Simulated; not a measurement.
# Response to strain in Rh

Start from Rh in the fcc (Cu type) structure (space group Fm-3m, No. 225; relaxed with 0.1 eV smearing).

```
Rh
1.0
    0.00000     1.91608     1.91608
    1.91608     0.00000     1.91608
    1.91608     1.91608     0.00000
Rh
1
Direct
  0.00000   0.00000   0.00000
```

Cartesian axes are those of the cell as printed.

Strains are applied to the cell and any free atomic positions relax; under biaxial strain the out-of-plane vector relaxes too.

Level of theory: PBE (PAW, no spin-orbit coupling), earlier PAW set.

Notes on the quantities. pressure: mean of the normal stresses, compression positive; energy relative to the base: free energy F.

```tsv
variant	pressure	energy relative to the base	shortest interatomic distance	space group
base	0.0 GPa	0 meV/atom	271.0 pm	Fm-3m (No. 225)
biaxial strain −1.13 %, plane normal [001], relaxed out of plane	3.4 GPa	+5.0 meV/atom	267.9 pm	I4/mmm (No. 139)
biaxial strain +4.57 %, plane normal [111], relaxed out of plane	-12.6 GPa	+85 meV/atom	271.0 pm	R-3m (No. 166)
isotropic strain −2.65 %	25.3 GPa	+79 meV/atom	263.8 pm	Fm-3m (No. 225)
uniaxial strain ε_xx = −1.92 %	(withheld)	(withheld)	(withheld)	I4/mmm (No. 139)
```

### Question
What belongs in the blanks?

### Answer

- uniaxial strain ε_xx = −1.92 %, pressure: 5.2 GPa
- uniaxial strain ε_xx = −1.92 %, energy relative to the base: +6.8 meV/atom
- uniaxial strain ε_xx = −1.92 %, shortest interatomic distance: 268.4 pm

No phonon test of stability was made. The final runs are not spin-polarised. Rh lies near a magnetic instability that expansion can trigger; it was not tested.
